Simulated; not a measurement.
# What pressure 3 GPa does to PbTiO3

Consider PbTiO₃ (space group P4mm, No. 99; a = 3.842 Å, c = 4.487 Å).

It is then changed as follows: cell and atoms relaxed at a pressure of 3 GPa.

All numbers come from plane-wave PAW DFT at the r2SCAN level (unnamed code 500 eV), no SOC. Γ-centred 9×9×8 mesh, Fermi–Dirac width 0.05 eV.

* **Density**: 8.09 g/cm³ (base 7.60 g/cm³)
* **Lattice parameter a**: 3.875 Å (base 3.842 Å)
* **c/a ratio**: 1.069 (base 1.168)
* **Shortest interatomic distance**: 1.770 Å (base 1.741 Å)
* **Enthalpy H = E + PV relative to the base's energy**: +0.24 eV/atom
* **Band gap**: 2.02 eV (base 2.15 eV)
* **Gap character**: indirect, X → Z (base indirect, X → Z)
* **Mean gap deformation potential ΔEg/Δln V**: +2.1 eV
* **Width of the top valence band**: 1.57 eV (base 1.61 eV)

Final structure:

```
CELL_PARAMETERS angstrom
      3.87544     0.00000     0.00000
      0.00000     3.87544     0.00000
      0.00000     0.00000     4.14409
ATOMIC_POSITIONS crystal
  Ti 0.50000 0.50000 0.46048
  Pb 0.00000 0.00000 0.99640
  O  0.50000 0.50000 0.88765
  O  0.50000 0.00000 0.38074
  O  0.00000 0.50000 0.38074
```

Cost of the whole job for the changed cell (relaxation, final SCF and bands): very roughly 5 core-minutes.

With Pb present, leaving out spin-orbit coupling can change the band edges. Load acts through the strain it causes; cell and atoms are relaxed under it. Whether these cells are dynamically stable was not tested. All final runs are without spin polarisation.
